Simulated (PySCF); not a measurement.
PySCF 2.14.0, BP86/def2-svp, df: Hf(O)(OMe)(Cp) (C[O][Hf+]=[O].c1cc[cH-]c1), 17 atoms. The geometry is a generated start, not checked to be a minimum at this level.

| Property | Value |
|---|---|
| task | energy |
| method | bp86 |
| basis | def2-svp |
| two-electron scheme | density fitting |
| mol.max_memory | 3000 MB |
| mf.max_cycle | 100 |
| mf.init_guess | minao (default) |
| mf.DIIS | CDIIS (default) |
| mf.conv_tol | 1e-09 (default) |
| mf.grids.level | 3 (default) |
| effective core potentials | those of the basis set, past Kr |
| basis functions | 184 |
| grid points | 215128 |

```xyz
17

Hf    -0.4272    -0.1603     0.4411
O     -1.2946    -0.3757     1.9335
O     -1.0469    -1.4796    -0.7053
C     -2.0102    -2.4379    -0.3216
H     -2.3946    -2.2097     0.6832
H     -2.8385    -2.4334    -1.0430
H     -1.5583    -3.4388    -0.3252
C      0.3380     2.1032     0.1984
C      0.5426     1.5020    -1.0739
C      1.5171     0.4967    -0.9307
C      1.9103     0.4466     0.4294
C      1.2014     1.4646     1.1229
H     -0.2082     3.0199     0.3838
H      0.1537     1.8725    -2.0126
H      1.9691    -0.0605    -1.7381
H      2.7686    -0.0891     0.8160
H      1.3777     1.7793     2.1420
```

Charge 0 and multiplicity 1 are set for this test and not shown to be the ground state.

One run each on 2 threads, 1 BLAS thread. Values of diis_space tried: 3, 5, 8 (default), 12, 20.

Question: Predict the course of the Fock builds along this series.

Answer: Fewest Fock builds, within one of each other: 8 (default) with 17, 12 with 17, 20 with 17. The count rises to 21 at 5. The run ends without SCF convergence in 100 cycles at 3.

```json
[
 {"diis_space": "3", "Fock builds": "101", "end": "no convergence"},
 {"diis_space": "5", "Fock builds": "21", "end": "same solution"},
 {"diis_space": "8 (default)", "Fock builds": "17", "end": "same solution"},
 {"diis_space": "12", "Fock builds": "17", "end": "same solution"},
 {"diis_space": "20", "Fock builds": "17", "end": "same solution"}
]
```
